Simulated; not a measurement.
A computed series for WS2: response to strain

Take WS2 (space group P6_3/mmc, No. 194; a = 3.154 Å, c = 12.141 Å; layered, stacked along the Cartesian z axis) as the base. Axes: x lies along a and z along c of the hexagonal cell.

Strains are applied to the cell and any free atomic positions relax.

Computed with PBE-D3(BJ) (PAW; 420 eV plane waves; without spin-orbit coupling).

Candidates:
(a) uniaxial strain ε_xx = +2.40 %
(b) uniaxial strain ε_xx = +3.00 %
(c) uniaxial strain ε_xx = +1.20 %

Notes on the quantities. energy relative to the base: free energy F.

Question: Order them by energy relative to the base, highest first.

Answer: (b) uniaxial strain ε_xx = +3.00 % (+11 meV/atom), (a) uniaxial strain ε_xx = +2.40 % (+7.4 meV/atom), (c) uniaxial strain ε_xx = +1.20 % (+1.9 meV/atom)

Stability against distortions was not tested.
